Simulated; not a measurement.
## Element substitutions in ZnSe

Take ZnSe in the zinc blende structure (space group F-43m, No. 216) as the base.

```yaml
crystal:
  lattice:
    - [0.00000, 2.86650, 2.86650]
    - [2.86650, 0.00000, 2.86650]
    - [2.86650, 2.86650, 0.00000]
  atoms:
    - { symbol: Se, position: [0.75000, 0.75000, 0.75000] }
    - { symbol: Zn, position: [0.00000, 0.00000, 0.00000] }
```

Each row replaces one element on all its sites; cell and atoms are relaxed.

Levels (PAW): PBE (420 eV, no spin-orbit coupling); r2SCAN (500 eV, no spin-orbit coupling).

The base cell above is that of PBE; each level relaxes its own structures.

```csv
case,"lattice parameter a, PBE","lattice parameter a, r2SCAN"
Zn → Cd,11.709 bohr,11.591 bohr
Zn → Hg,11.829 bohr,11.685 bohr
Se → S,10.287 bohr,10.184 bohr
```

PBE lies above r2SCAN in every row, by 0.103 bohr to 0.143 bohr. They put the cases in the same order.

Relaxations can't break the symmetry they start with, and stability was not tested.
